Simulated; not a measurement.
# Re: tensor shear ε_xz = +0.29 %

Base system: Re in the hcp (Mg type) structure (space group P6_3/mmc, No. 194; a = 2.776 Å, c = 4.481 Å; relaxed with 0.1 eV smearing). Axes: x lies along a and z along c of the hexagonal cell.

Perturbation: a pure shear with ε_xz = ε_zx = 0.0029; the atoms relax in the strained cell.

Method: PBE, PAW, 420 eV (no SOC). Γ-centred 24×24×13 mesh, Fermi–Dirac width 0.1 eV.

| quantity | base | changed | shift |
|---|---|---|---|
| volume per atom | 14.96 Å³ | 14.96 Å³ | 0.00 Å³ |
| space group | P6_3/mmc (No. 194) | C2/c (No. 15) | – |
| shortest interatomic distance | 2.755 Å | 2.748 Å | -0.007 Å |
| energy relative to the base (free energy F) | 0 meV/atom | +0.2 meV/atom | +0.2 meV/atom |
| pressure (mean of the normal stresses, compression positive) | 0.0 GPa | 0.0 GPa | 0.0 GPa |
| band gap | zero | zero | – |
| stress (xx, yy, zz, yz, xz, xy; compression positive) | – | (0.0, 0.0, 0.0, 0.0, -0.9, 0.0) GPa | – |

Final structure:

```
Re
1.0
    2.77642     0.00000     0.00805
   -1.38821     2.40445    -0.00403
    0.01299     0.00000     4.48093
Re
2
Direct
  0.66667   0.33333   0.75000
  0.33333   0.66667   0.25000
```

Stability against distortions was not tested. The final runs are not spin-polarised.
